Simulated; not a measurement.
Band-edge transport in semiconductors and insulators: PbS (Cmcm) under several functionals (unnamed code without spin-orbit coupling). The PBE cell:

PbS is taken in the orthorhombic space group Cmcm (No. 63), Pearson symbol oS8. Cell: a = 4.1931 Å, b = 12.2369 Å, c = 4.2959 Å, α = 90.00°, β = 90.00°, γ = 90.00°. Pb on 4c sees 1 S at 2.708 Å and 4 S at 3.005 Å (square pyramidal). S on 4c has 1 Pb at 2.708 Å and 4 Pb at 3.005 Å (square pyramidal). (Neighbours: up to the widest gap in distance over summed covalent radii, below 1.35, at either atom; cation-cation and far metal-metal contacts left out.)
(The calculation used a cell of 4 atoms; values per cell refer to that cell.)

```json
[
 {"Functional": "PBE", "cell relaxed with": "PBE", "volume (Å³/atom)": "27.55", "band gap": "1.15 eV", "electron conductivity mass": "0.29 mₑ", "hole conductivity mass": "0.27 mₑ", "Seebeck coefficient, n-type 1e19 cm⁻³": "-354 μV/K"},
 {"Functional": "PBEsol", "cell relaxed with": "PBEsol", "volume (Å³/atom)": "25.15", "band gap": "0.95 eV", "electron conductivity mass": "0.21 mₑ", "hole conductivity mass": "0.22 mₑ", "Seebeck coefficient, n-type 1e19 cm⁻³": "-303 μV/K"},
 {"Functional": "r2SCAN", "cell relaxed with": "PBEsol", "volume (Å³/atom)": "25.15", "band gap": "1.32 eV", "electron conductivity mass": "0.24 mₑ", "hole conductivity mass": "0.25 mₑ", "Seebeck coefficient, n-type 1e19 cm⁻³": "-316 μV/K"}
]
```

For the band gap, PBE gives 1.15 eV and r2SCAN 1.32 eV: PBE lies 12 % below.

The PBE and r2SCAN rows stand on cells whose volumes differ by 9.5 %, so the difference holds the effect of the cell as well as that of the functional.

Masses are for dilute carriers at 300 K, harmonic means over directions unless an axis is named. Seebeck coefficients are for the stated density at 300 K, with one relaxation time for all states and whether or not that doping can be reached. Spin-orbit coupling is left out; without it the gap and masses of crystals with these elements can be far off.

PbS (Cmcm) is not the form stable at room temperature and pressure; it is a metastable, high-pressure, high- or low-temperature or hypothetical form.
